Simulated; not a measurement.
The reference is Sr in the fcc (Cu type) structure (space group Fm-3m, No. 225; a = 6.100 Å).

The other end (x = 1) is Mg in the fcc (Cu type) structure (space group Fm-3m, No. 225; a model cell, its experimental status unchecked): 22.77 Å³/atom, gap zero; this end may not be an ambient phase.

Method: r2SCAN, scalar-relativistic without spin-orbit coupling, earlier PAW set.

Base values:

* **Shortest interatomic distance**: 4.313 Å
* **Band gap**: zero

Perturbation: Mg replaces 25.0 % of the Sr, ordered in a cell of 4 atoms (starting symmetry R-3m) and fully relaxed.

Starting cell:

```
CELL_PARAMETERS angstrom
     -2.88958     0.00000    -2.88958
     -2.88958     2.88958     0.00000
      5.77915     8.66873    -8.66873
ATOMIC_POSITIONS crystal
  Sr 0.00000 0.00000 0.00000
  Sr 0.25000 0.25000 0.25000
  Mg 0.50000 0.50000 0.50000
  Sr 0.75000 0.75000 0.75000
```

Question: Predict the new shortest interatomic distance, deviation of the volume from the linear and band gap.

Answer: The shortest interatomic distance shrinks by 0.6726 Å to 3.641 Å; the deviation of the volume from the linear (Vegard-type) interpolation comes out as +1.3 %; the band gap stays zero.

Each cell is one ordered arrangement of few atoms, which overstates ordering effects compared with a random alloy. Whether these cells are dynamically stable was not tested. This is not the structure that Mg has at room temperature and ambient pressure.
